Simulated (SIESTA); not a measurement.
## Several settings converged on Se (P3_121, 3 atoms in the cell)

```
CELL_PARAMETERS angstrom
      2.19156    -3.79589     0.00000
      2.19156     3.79589     0.00000
      0.00000     0.00000     4.96485
ATOMIC_POSITIONS crystal
  Se 0.00000 0.22500 0.66667
  Se 0.77500 0.77500 0.00000
  Se 0.22500 0.00000 0.33333
```

Base method: LDA PW92, numerical atomic orbitals DZP, PseudoDojo LDA standard norm-conserving potentials (rewritten from UPF to PSML) in SIESTA.

Base settings: XC.functional = LDA; XC.authors = PW92; potentials = PseudoDojo LDA standard; PAO.BasisSize = DZP; PAO.EnergyShift = 0.005 Ry; MeshCutoff = 400 Ry; kgrid.MonkhorstPack = 3 3 2; OccupationFunction = FD; ElectronicTemperature = 116.05 K; MaxSCFIterations = 150.

Core times come from one kind of shared machine, to one figure; runs under 30 s give none.

**The force threshold of a relaxation**

On Se (C2, 3 atoms in the cell): one atom moved by 0.15 angstrom.

In this ladder: MD.TypeOfRun = CG; MD.Steps = 40.

The mesh stays at the base's, so the ladder's end is converged at best in this setting alone.

Only quantities that move along the ladder and can be compared are tabulated; the gap is left out on so coarse a mesh.

| MD.MaxForceTol | free energy less the last step's (meV/atom) | largest force left (eV/Å) | relaxation steps | core time / last (rough) |
|---|---|---|---|---|
| 0.2 eV/Ang | 2.04 | 0.1973 | 7 | 0.4 |
| 0.1 eV/Ang | 0.19 | 0.0553 | 9 | 0.5 |
| 0.05 eV/Ang | 0.19 | 0.0553 | 9 | 0.5 |
| 0.03 eV/Ang | 0.03 | 0.0175 | 11 | 0.6 |
| 0.02 eV/Ang | 0.03 | 0.0175 | 11 | 0.6 |
| 0.01 eV/Ang | 0.00 | 0.0056 | 13 | 0.7 |
| 0.005 eV/Ang | 0.00 | 0.0008 | 15 | 0.9 |
| 0.002 eV/Ang | 0.00 | 0.0008 | 15 | 0.8 |
| 0.001 eV/Ang | 0.00 | 0.0008 | 15 | 1 |

Coarsest MD.MaxForceTol that holds the largest force left within 0.01 eV/Å of the last step, with all finer ones: 0.01 eV/Ang; the step before is off by 0.017 eV/Å.

Coarsest MD.MaxForceTol that holds the free energy within 0.05 meV/atom of the last step, with all finer ones: 0.03 eV/Ang; the step before is off by 0.19 meV/atom.

**The size of the supercell around a displaced atom**

On Se (P3_121, 3 atoms in the cell), and larger cells.

Steps: 1 x 1 x 1 supercell, one Se atom moved by 0.02 angstrom along z; 2 x 1 x 1 supercell, one Se atom moved by 0.02 angstrom along z; then 2 x 2 x 1. The cell is never lengthened along z, the direction of the chains. The k-meshes are 3 x 3 x 2, 2 x 3 x 2 and 2 x 2 x 2. As 3 points become 2 where the cell doubles, the sampling gets denser with size, and the changes below mix the effects of cell size and mesh.

Only quantities that move along the ladder and can be compared are tabulated.

```tsv
atoms	largest change of a force by the displacement (eV/Å)
3	0.2432
6	0.2360
12	0.2338
```

Smallest size that holds the largest change of a force by the displacement within 0.005 eV/Å of the last step, with all finer ones: 6; the step before is off by 0.0094 eV/Å.

On the base run: the starting cell has typed, rounded lattice constants, without a prior relaxation at this level. Its lattice was rescaled by up to half a per cent. Values carry the incompleteness of an atom-centred basis. In the base run, with a pressure of about 5 GPa the cell is away from its equilibrium volume at this level. In the base run, forces exceed 1 eV/Å.
